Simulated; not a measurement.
A structure of (Al,La)N alloy cell Al13La3N16 (wurtzite start) off equilibrium:

```
CELL_PARAMETERS angstrom
      6.56753     0.00000     0.00000
     -3.28377     5.64115    -0.02772
      0.00000    -0.04990    10.59355
ATOMIC_POSITIONS crystal
  La 0.14907 0.29814 0.00759
  Al 0.16923 0.33845 0.49045
  Al 0.16772 0.82907 0.02233
  Al 0.16525 0.84181 0.48067
  Al 0.64877 0.29753 0.99992
  Al 0.66576 0.33151 0.48961
  Al 0.66135 0.82907 0.02233
  Al 0.67656 0.84181 0.48067
  Al 0.33758 0.17139 0.26015
  Al 0.33208 0.17178 0.72645
  Al 0.33740 0.67479 0.25836
  La 0.36335 0.72670 0.75638
  Al 0.83381 0.17139 0.26015
  Al 0.83970 0.17178 0.72645
  Al 0.83024 0.66049 0.24411
  La 0.83488 0.66976 0.75976
  N  0.16931 0.33861 0.22619
  N  0.16178 0.32356 0.67812
  N  0.16929 0.84133 0.20413
  N  0.16893 0.87326 0.65343
  N  0.65711 0.31421 0.18969
  N  0.64701 0.29401 0.66847
  N  0.67205 0.84133 0.20413
  N  0.70433 0.87326 0.65343
  N  0.33918 0.17628 0.43593
  N  0.34065 0.11916 0.91690
  N  0.33855 0.67709 0.43942
  N  0.34388 0.68776 0.98383
  N  0.83710 0.17628 0.43593
  N  0.77851 0.11916 0.91690
  N  0.83055 0.66110 0.42741
  N  0.82905 0.65810 0.98871
```

The numbers are results of PBE (plane waves to 420 eV, PAW), not measurements. No spin–orbit coupling. Its k-point mesh 4×4×2, Fermi–Dirac width 0.01 eV.

### Question
What forces act on the atoms (eV/Å, in the order given), and what is the pressure?

### Answer
```
atom      Fx      Fy      Fz
----  ------  ------  ------
La1    0.000   0.178   0.005
Al2    0.000   0.061  -0.376
Al3    0.241  -0.270   0.331
Al4    0.124   0.048  -0.107
Al5    0.000   0.134   0.273
Al6    0.000  -0.161  -0.042
Al7   -0.241  -0.270   0.331
Al8   -0.124   0.048  -0.107
Al9   -0.092  -0.099   0.218
Al10   0.094  -0.162  -0.137
Al11   0.000  -0.076  -0.157
La12   0.000   0.252  -0.217
Al13   0.092  -0.099   0.218
Al14  -0.094  -0.162  -0.137
Al15   0.000   0.089  -0.207
La16   0.000   0.306  -0.351
N17    0.000  -0.150  -0.061
N18    0.000   0.051   0.257
N19   -0.090   0.203  -0.106
N20    0.112  -0.018   0.161
N21    0.000   0.149  -0.267
N22    0.000   0.036   0.247
N23    0.090   0.203  -0.106
N24   -0.112  -0.018   0.161
N25    0.044   0.015   0.225
N26    0.231  -0.100  -0.351
N27    0.000  -0.004   0.179
N28    0.000   0.171   0.036
N29   -0.044   0.015   0.225
N30   -0.231  -0.100  -0.351
N31    0.000  -0.027   0.199
N32    0.000  -0.244   0.014
```

Pressure: 1.46 GPa.
